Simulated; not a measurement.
A structure of PtSe2 on PtSe2 on PtSe2 on PtSe2 on PtSe2 (PtSe2 octahedral (1T); facing atoms over hollows or bridges) off equilibrium:

```yaml
crystal:
  lattice:
    - [3.70673, 0.00000, 0.00000]
    - [-1.85337, 3.21013, 0.00000]
    - [0.00000, 0.00000, 43.50000]
  atoms:
    - { symbol: Se, position: [0.66667, 0.33333, 0.20690] }
    - { symbol: Pt, position: [0.00000, 0.00000, 0.23701] }
    - { symbol: Se, position: [0.33333, 0.66667, 0.26713] }
    - { symbol: Se, position: [0.66667, 0.33333, 0.33839] }
    - { symbol: Pt, position: [0.00000, 0.00000, 0.36851] }
    - { symbol: Se, position: [0.33333, 0.66667, 0.39862] }
    - { symbol: Se, position: [0.66667, 0.33333, 0.46989] }
    - { symbol: Pt, position: [0.00000, 0.00000, 0.50000] }
    - { symbol: Se, position: [0.33333, 0.66667, 0.53011] }
    - { symbol: Se, position: [0.66667, 0.33333, 0.60138] }
    - { symbol: Pt, position: [0.00000, 0.00000, 0.63149] }
    - { symbol: Se, position: [0.33333, 0.66667, 0.66161] }
    - { symbol: Se, position: [0.66667, 0.33333, 0.73287] }
    - { symbol: Pt, position: [0.00000, 0.00000, 0.76299] }
    - { symbol: Se, position: [0.33333, 0.66667, 0.79310] }
```

The numbers are results of PBE+D3(BJ) (plane waves to 420 eV, PAW), not measurements. Scalar-relativistic, without spin–orbit coupling. Its k-point mesh 9×9×1, Fermi–Dirac width 0.01 eV. A dipole correction is on.

Question: What forces act on the atoms (eV/Å, in the order given)?

Answer: 
```
atom     Fx     Fy      Fz
----  -----  -----  ------
Se1   0.000  0.000  -0.202
Pt2   0.000  0.000   0.156
Se3   0.000  0.000   0.215
Se4   0.000  0.000  -0.240
Pt5   0.000  0.000   0.004
Se6   0.000  0.000   0.243
Se7   0.000  0.000  -0.243
Pt8   0.000  0.000   0.000
Se9   0.000  0.000   0.244
Se10  0.000  0.000  -0.243
Pt11  0.000  0.000  -0.004
Se12  0.000  0.000   0.241
Se13  0.000  0.000  -0.215
Pt14  0.000  0.000  -0.156
Se15  0.000  0.000   0.202
```
